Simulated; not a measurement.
# Cd in the hcp (Mg type) structure (space group P6_3/mmc, No. 194; close-packed planes stacked along the Cartesian z axis)

Space group P6₃/mmc (No. 194); a = 2.9620 Å, b = 2.9620 Å, c = 5.7980 Å, α = 90.00°, β = 90.00°, γ = 120.00°

| atom | site | symmetry | x | y | z |
|---|---|---|---|---|---|
| Cd | 2d | -6m2 | 0.6667 | 0.3333 | 0.2500 |

Method: r2SCAN, no SOC. Settings: 18×18×8 k-points, 0.05 eV Fermi–Dirac smearing.

The volume per atom is 22.03 Å³ and the density comes out as 8.47 g/cm³. The band gap comes out as zero and the total energy comes out as -8268.182 eV/atom (σ→0; compares only within this code and set-up).

No phonon test of stability was made. No dispersion term is included. The cell shape depends on the k-mesh: relaxed with 12×12×6 k-points, c came out as 5.883 Å and a as 2.951 Å, so c is not settled to better than about a tenth of an ångström.
